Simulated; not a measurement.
Consider the following.

```yaml
crystal:
  lattice:
    - [-0.01556, 2.71566, 2.72965]
    - [2.71566, -0.01556, 2.72965]
    - [2.70011, 2.70011, 0.00000]
  atoms:
    - { symbol: Mg, position: [0.00000, 0.00000, 0.00000] }
    - { symbol: Se, position: [0.50000, 0.50000, 0.50000] }
```

Method: PBEsol with spin-orbit coupling, rigid bands (plane waves, PAW). Condition of this run: uniaxial stress along [110] of 1 GPa (compression positive) (the target of the relaxation). Cell: cell and atoms relaxed with PBEsol, then loaded as said.

### Question
What conductivity effective mass do dilute holes have at 300 K?

### Answer
0.78 (x), 0.78 (y), 0.92 (z) mₑ, from the diagonal of σ along the cube axes. Under this stress x and y are not principal axes: σ_xy is more than half of σ_xx, so holes are much lighter along [110] than along [1-10].

### Question
Predict the electron conductivity mass (n e² τ/σ) at 300 K, by direction if it differs.

### Answer
0.31 (x), 0.31 (y), 0.27 (z) mₑ.

### Question
And the band gap?

### Answer
1.60 eV at this level; semilocal functionals usually fall short of the measured gap.

Rigid bands, one relaxation time for all states, no polarons.
